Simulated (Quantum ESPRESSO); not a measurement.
A zone-centre phonon calculation of Na3Pd (I4/mmm, 4 atoms in the cell) with Quantum ESPRESSO.

Method: LDA (PZ), GBRV 1.5 ultrasoft (LDA) pseudopotentials (plane waves; Quantum ESPRESSO).

```
CELL_PARAMETERS angstrom
     -2.38245     2.38245     4.21488
      2.38245    -2.38245     4.21488
      2.38245     2.38245    -4.21488
ATOMIC_POSITIONS crystal
  Na 0.75000 0.25000 0.50000
  Na 0.25000 0.75000 0.50000
  Na 0.50000 0.50000 0.00000
  Pd 0.00000 0.00000 0.00000
```

Reference input (self-consistent single point, DFT, LDA (PZ), plane waves, GBRV 1.5 ultrasoft (LDA) pseudopotentials): ecutwfc = 40 Ry; ecutrho = 320 Ry; occupations = smearing; smearing = fermi-dirac; degauss = 0.0073499 Ry; potentials = {Na: na_lda_v1.5.uspp.F.UPF, Pd: pd_lda_v1.4.uspp.F.UPF}; K_POINTS = automatic 5 5 5 0 0 0; conv_thr = 1e-10 Ry. This run's input differs from it in these lines:

```diff
@@ -12,4 +12,4 @@
   ntyp = 2,
-  ecutwfc = 40,
-  ecutrho = 320,
+  ecutwfc = 20,
+  ecutrho = 160,
   occupations = 'smearing',
```

Step 2 (ph.x):

```fortran
phonons at the zone centre
&INPUTPH
  prefix = 'run',
  outdir = './tmp',
  tr2_ph = 1.0d-14,
  fildyn = 'dyn.G',
/
0.0 0.0 0.0
```

Step 3 (dynmat.x):

```fortran
&INPUT
  fildyn = 'dyn.G',
  asr = 'simple',
/
```

Log, with long lists cut:

Output of step 1:

```
     Self-consistent Calculation

     iteration #  1     ecut=    20.00 Ry     beta= 0.70

     negative rho (up, down):  8.392E-02 0.000E+00

     total energy              =    -480.31980407 Ry
     estimated scf accuracy    <       2.60579736 Ry

     iteration #  2     ecut=    20.00 Ry     beta= 0.70

     negative rho (up, down):  8.967E-02 0.000E+00

     total energy              =    -481.48730052 Ry
     estimated scf accuracy    <       5.23006958 Ry

     iteration #  3     ecut=    20.00 Ry     beta= 0.70

     negative rho (up, down):  9.120E-02 0.000E+00

     total energy              =    -481.80778292 Ry
     estimated scf accuracy    <       0.43628284 Ry

   [... 7 blocks of this kind left out ...]

     iteration # 11     ecut=    20.00 Ry     beta= 0.70

     negative rho (up, down):  9.218E-02 0.000E+00

     total energy              =    -481.93500594 Ry
     estimated scf accuracy    <          8.1E-09 Ry

     iteration # 12     ecut=    20.00 Ry     beta= 0.70

     negative rho (up, down):  9.218E-02 0.000E+00
     End of self-consistent calculation

     the Fermi energy is     4.7891 ev

!    total energy              =    -481.93500594 Ry
     estimated scf accuracy    <          8.0E-11 Ry
     smearing contrib. (-TS)   =      -0.00282599 Ry
     internal energy E=F+TS    =    -481.93217996 Ry

     convergence has been achieved in  12 iterations

     negative rho (up, down):  9.218E-02 0.000E+00

     Forces acting on atoms (cartesian axes, Ry/au):

     atom    1 type  1   force =     0.00000000    0.00000000    0.00000000
   [... zero for the other atoms too ...]

     Total force =     0.000000     Total SCF correction =     0.000000

     negative rho (up, down):  9.218E-02 0.000E+00
          total   stress  (Ry/bohr**3)                   (kbar)     P=    -2236.13
  -0.01517976  -0.00000000  -0.00000000        -2233.02       -0.00       -0.00
  -0.00000000  -0.01517976   0.00000000           -0.00    -2233.02        0.00
  -0.00000000  -0.00000000  -0.01524311           -0.00       -0.00    -2242.34

   JOB DONE.
```

Output of step 2:

```
     Reading xml data from directory:

     ./tmp/run.save/

     G-vector sticks info
     --------------------
     sticks:   dense  smooth     PW     G-vecs:    dense   smooth      PW
     Sum        1289     649    207                22069     7819    1405

     negative rho (up, down):  9.218E-02 0.000E+00
     Reading collected, re-writing distributed wavefunctions in ./tmp/

     Number and degeneracy of irreps per q-point
       N         xq(1)         xq(2)         xq(3)   N irreps
       1   0.000000000   0.000000000   0.000000000       8
        1   2   1   1   1   2   2   2

     Calculation of q =    0.0000000   0.0000000   0.0000000

     phonons at the zone centre

     bravais-lattice index     =            0
     lattice parameter (alat)  =      10.1971  a.u.
   [... lines left out ...]

     Representation     1      1 modes -  To be done

     Representation     2      2 modes -  To be done

     Representation     3      1 modes -  To be done

     Representation     4      1 modes -  To be done

     Representation     5      1 modes -  To be done

     Representation     6      2 modes -  To be done

     Representation     7      2 modes -  To be done

     Representation     8      2 modes -  To be done

     Alpha used in Ewald sum =   1.5000

     negative rho (up, down):  9.218E-02 0.000E+00
     Representation #   1 mode #   1

     Self-consistent Calculation

      iter #   1   av.it.:   5.2
      thresh= 1.000E-02 alpha_mix =  0.700 |ddv_scf|^2 =  5.893E-06

      iter #   2   av.it.:   9.3
      thresh= 2.428E-04 alpha_mix =  0.700 |ddv_scf|^2 =  1.071E-07

   [... 3 blocks of this kind left out ...]

      iter #   6   av.it.:   9.6
      thresh= 4.548E-08 alpha_mix =  0.700 |ddv_scf|^2 =  8.718E-16
     End of self-consistent calculation

     Convergence has been achieved

     Representation #   2 modes #   2   3

     Self-consistent Calculation

      iter #   1   av.it.:   5.5
      thresh= 1.000E-02 alpha_mix =  0.700 |ddv_scf|^2 =  1.913E-06

      iter #   2   av.it.:  10.8
      thresh= 1.383E-04 alpha_mix =  0.700 |ddv_scf|^2 =  4.191E-08

   [... 3 blocks of this kind left out ...]

      iter #   6   av.it.:  11.4
      thresh= 2.042E-08 alpha_mix =  0.700 |ddv_scf|^2 =  2.211E-16

     End of self-consistent calculation

     Convergence has been achieved

   [... 5 blocks of this kind left out ...]

     Representation #   8 modes #  11  12

     Self-consistent Calculation

      iter #   1   av.it.:   5.2
      thresh= 1.000E-02 alpha_mix =  0.700 |ddv_scf|^2 =  9.762E-07

      iter #   2   av.it.:  10.8
   [... lines left out ...]

     freq (   1-   1) =        -64.4  [cm-1]   --> A_2u X_4' M_4'  I
     freq (   2-   3) =        -14.9  [cm-1]   --> E_u  X_5' M_5'  I
     freq (   4-   4) =        -13.9  [cm-1]   --> A_2u X_4' M_4'  I
     freq (   5-   6) =         23.3  [cm-1]   --> E_u  X_5' M_5'  I
     freq (   7-   7) =         88.9  [cm-1]   --> B_1g X_2  M_2   R
     freq (   8-   9) =        138.6  [cm-1]   --> E_g  X_5  M_5   R
     freq (  10-  11) =        154.3  [cm-1]   --> E_u  X_5' M_5'  I
     freq (  12-  12) =        189.5  [cm-1]   --> A_2u X_4' M_4'  I
   JOB DONE.
```

Output of step 3:

```
     diagonalizing the dynamical matrix ...

 q =      0.00000000     0.00000000     0.00000000
 **************************************************************************
     freq (    1) =      -1.871514 [THz] =     -62.426982 [cm-1]
 ( -0.000000   0.000000     0.000000   0.000000     0.573321   0.000000   )
 ( -0.000000   0.000000     0.000000   0.000000     0.573321   0.000000   )
 ( -0.000000   0.000000     0.000000   0.000000     0.469759   0.000000   )
 ( -0.000000   0.000000     0.000000   0.000000    -0.349189   0.000000   )
     freq (    2) =      -0.000000 [THz] =      -0.000004 [cm-1]
 ( -0.236409   0.000000    -0.440579   0.000000    -0.000960   0.000000   )
 ( -0.236409   0.000000    -0.440579   0.000000    -0.000960   0.000000   )
   [... lines left out ...]
 (  0.025334   0.000000     0.021262   0.000000     0.000000   0.000000   )
     freq (   12) =       5.723024 [THz] =     190.899528 [cm-1]
 ( -0.000000   0.000000    -0.000000   0.000000     0.375860   0.000000   )
 ( -0.000000   0.000000    -0.000000   0.000000     0.375860   0.000000   )
 (  0.000000   0.000000     0.000000   0.000000    -0.846780   0.000000   )
 ( -0.000000   0.000000    -0.000000   0.000000     0.020536   0.000000   )
 **************************************************************************
```

The self-consistent cycle converged in 12 iterations, but 20 Ry is far too low a cutoff for these pseudopotentials: at 40 Ry the same cell has a pressure of -2.75 GPa and a free energy of -6587.485 eV. The huge negative pressure below is an artefact of the cutoff, and the frequencies, taken at the same low cutoff, don't show whether the crystal has a real instability. 

Summary of the result:
- Free energy E − TS: -6557.0598 eV
- Fermi level (on the code's own zero): 4.79 eV
- Pressure: -223.61 GPa
- Zone-centre frequencies (cm⁻¹; negative means imaginary): -62, 0, 0, 0, 24, 24, 90, 138, 138, 155, 155, 191

The starting cell comes from a database of computed structures (which also holds hypothetical and non-ambient phases and stackings), without a prior relaxation at this level. Its lattice was rescaled by up to half a per cent. Spin polarisation is off.
